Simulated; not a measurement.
A set of cells, compared by their band gap.

Cell A: NaCl (rock salt, Fm-3m), 2 atoms in the cell, k-point mesh 10×10×10 on the run's own vectors.
```
NaCl
1.0
    0.00000     2.78852     2.78852
    2.78852     0.00000     2.78852
    2.78852     2.78852     0.00000
Na Cl
1 1
Direct
  0.00000   0.00000   0.00000
  0.50000   0.50000   0.50000
```

Cell B: C (diamond, Fd-3m), 2 atoms in the cell, k-point mesh 16×16×16 on the run's own vectors.
```
C
1.0
    0.00000     1.77852     1.77852
    1.77852     0.00000     1.77852
    1.77852     1.77852     0.00000
C
2
Direct
  0.50000   0.50000   0.50000
  0.75000   0.75000   0.75000
```

Plane-wave PAW calculations with the program, its PAW set soft_1, cutoff 420 eV, 500 eV for r2SCAN. The structures are at rest with PBE+D3(BJ); other levels are single points on them. Neutral cells; Fermi-Dirac smearing of at most 0.05 eV in the solids, energies taken to zero width. The lattices are those relaxed with PBE+D3(BJ), so at other levels the solids can be strained, which adds to the spread. A dispersion term ran beside these levels; it doesn't touch the electrons. Gaps are highest filled to lowest empty Kohn-Sham level on the run's k-point mesh, states of defects and surfaces included; edges off the mesh make the true gap smaller, and under 0.08 eV counts as none; a gap is called direct where the least direct separation is within 0.02 eV of it.

Question: What does PBE give for the band gap of each cell (eV)?

Answer: 
```csv
cell,PBE
A,5.24 (direct)
B,4.16 (indirect)
```

With PBE the value of A exceeds that of B by 1.08 eV.

Question: How do the other levels compare?

Answer: 
| system | r2SCAN |
|---|---|
| A | 6.04 (direct) |
| B | 4.37 (indirect) |

With r2SCAN the value of A exceeds that of B by 1.67 eV.
